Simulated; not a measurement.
Cell and atoms of amorphous In12Ga6Zn9O35:

```
CELL_PARAMETERS angstrom
      9.26548     0.00000     0.00000
      0.00000     9.26548     0.00000
      0.00000     0.00000     9.26548
ATOMIC_POSITIONS crystal
  In 0.67786 0.01495 0.68704
  In 0.81832 0.30843 0.87366
  In 0.94079 0.35984 0.22253
  In 0.01028 0.03942 0.02030
  In 0.15618 0.44184 0.54435
  In 0.03493 0.63980 0.93319
  In 0.87863 0.68385 0.55283
  In 0.33717 0.99624 0.92227
  In 0.20334 0.79697 0.30310
  In 0.47007 0.36161 0.70935
  In 0.30078 0.69732 0.70702
  In 0.06112 0.97701 0.62943
  Ga 0.85598 0.74426 0.23264
  Ga 0.66646 0.65364 0.81869
  Ga 0.83004 0.07745 0.35609
  Ga 0.50737 0.23547 0.05714
  Ga 0.28778 0.44817 0.20893
  Ga 0.53804 0.95928 0.26873
  Zn 0.71607 0.91865 0.01210
  Zn 0.36898 0.07081 0.56349
  Zn 0.75597 0.37051 0.53222
  Zn 0.40603 0.69503 0.06166
  Zn 0.51222 0.62393 0.39682
  Zn 0.19960 0.13436 0.28694
  Zn 0.53551 0.27942 0.36632
  Zn 0.17671 0.29413 0.84872
  Zn 0.67091 0.53859 0.12429
  O  0.21404 0.98410 0.12783
  O  0.16642 0.49668 0.78058
  O  0.88359 0.55824 0.13387
  O  0.38539 0.24362 0.89920
  O  0.99123 0.78924 0.37491
  O  0.20857 0.99120 0.45251
  O  0.54243 0.07376 0.43410
  O  0.54863 0.43639 0.50152
  O  0.83339 0.53730 0.81993
  O  0.72239 0.66028 0.36843
  O  0.05637 0.76140 0.69717
  O  0.01184 0.29104 0.99573
  O  0.75531 0.26821 0.33795
  O  0.45256 0.95858 0.72244
  O  0.47141 0.52819 0.19259
  O  0.38277 0.25742 0.21642
  O  0.42985 0.79691 0.27212
  O  0.72124 0.78903 0.68143
  O  0.48637 0.57325 0.78076
  O  0.28500 0.26528 0.61418
  O  0.67619 0.25470 0.69873
  O  0.13418 0.07606 0.82202
  O  0.19086 0.60911 0.13535
  O  0.86349 0.04856 0.55037
  O  0.80616 0.06372 0.88722
  O  0.92868 0.82222 0.04570
  O  0.62228 0.72568 0.00404
  O  0.28877 0.63210 0.48556
  O  0.98391 0.12627 0.23875
  O  0.52695 0.03174 0.07208
  O  0.73985 0.93427 0.24321
  O  0.93609 0.46689 0.51063
  O  0.27695 0.77548 0.91483
  O  0.14935 0.35736 0.32537
  O  0.67053 0.34184 0.04135
```

These are PBE, scalar-relativistic without spin-orbit coupling (plane waves to 420 eV, PAW) values and carry that method's errors. Neutral PBE cell, which sets geometry, pressure and energy: sampling: a 2×2×2 Γ-centred mesh; Fermi-Dirac width 0.02 eV; no spin polarisation. The usual formal charges leave 2 electrons over, so the level spacing at the Fermi energy parts defect or band states and needn't be the band gap.

Preparation: random packing, a CHGNet melt and quench, and a DFT relaxation. O atoms were pushed apart under 1.9 Å during the dynamics, to hinder bonds among them. The hot cell started wider than the set density and was brought back towards it in steps. It is the lowest in DFT energy of 4 quenches. It is a model cell: composition and starting density were chosen by hand, and all elements were melted together. No dispersion term was used. Its density started from a set value of 6.15 and ended at 6.15 g/cm³. Cooling (nominally 260 K/ps over its main leg) ran many orders faster than in experiment, which tends to leave more defects and strain. A cell of this size samples the disorder only roughly. The volume was held where the preparation left it.

Problem. Give the pressure, the energy against reference phases and the spacing of the highest filled and lowest empty levels.

Solution. 
```json
{
 "Pressure on a 2×2×2 Γ-centred mesh": "33.4 kbar",
 "Largest force and stress component on that mesh (the relaxation ran on the zone centre alone)": "0.10 eV/Å and 4.3 GPa",
 "Energy relative to bixbyite In2O3 + spinel ZnGa2O4 + wurtzite ZnO + tetragonal indium (lowest mix at this level among the phases computed, not always the ambient ones)": "0.164 eV/atom",
 "Level spacing at the Fermi energy on a 2×2×2 Γ-centred mesh (PBE)": "within the smearing (under twice its width)"
}
```

Problem. At PBE and the zone centre, how localised are the states just below and above the Fermi level (participation number: the atoms over which a state spreads)?

Solution. The highest filled state is spread over 56.2 atoms' worth, largest on In6, with weights by element (charge in smoothed Voronoi cells) O 0.51, In 0.28, Zn 0.13. The lowest empty state is spread over 34.6 atoms' worth, largest on In6, with weights by element (charge in smoothed Voronoi cells) O 0.56, In 0.34, Zn 0.05.

The spare electrons fill defect levels or the bottom of the conduction band, and the levels at the Fermi energy are partly filled.

Bonds are counted up to In-In 3.12 Å, In-Ga 2.90 Å, In-Zn 2.90 Å, In-O 2.60 Å, Ga-Ga 2.68 Å, Ga-Zn 2.68 Å, Ga-O 2.24 Å, Zn-Zn 2.68 Å, Zn-O 2.60 Å, O-O 1.58 Å. Two cations that share two anions don't count as bonded, nor two that share one unless they lie closer than In-In 3.04 Å, In-Ga 2.82 Å, In-Zn 2.82 Å, Ga-Ga 2.61 Å, Ga-Zn 2.61 Å, Zn-Zn 2.61 Å.
